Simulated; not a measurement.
In a bare MgO wire along [100], square section, 8 atoms a period, the lowest empty band has its minimum at Γ and lies 0.016 eV higher 0.0506 Å⁻¹ away along the axis.

Calculation: PBE (plane waves to 420 eV, PAW). Mesh 1×1×8. No spin polarisation. Isolated but for its images some 11 Å away. An idealised model, cut from the bulk lattice. Its atoms and the length of its period (now 3.88 Å) are relaxed, but it keeps the symmetry and the 8 atoms a period of its start, so it need not be a minimum against all distortions.

Problem. Estimate the electron mass along the axis.

Solution. For a parabola ΔE = ħ²Δk²/2m, and ħ²/2mₑ = 3.810 eV Å². So m/mₑ = 3.810 × 0.0506²/0.016 = 0.61. The curvature over a step a third as long gives 0.59; the band is close to a parabola here.
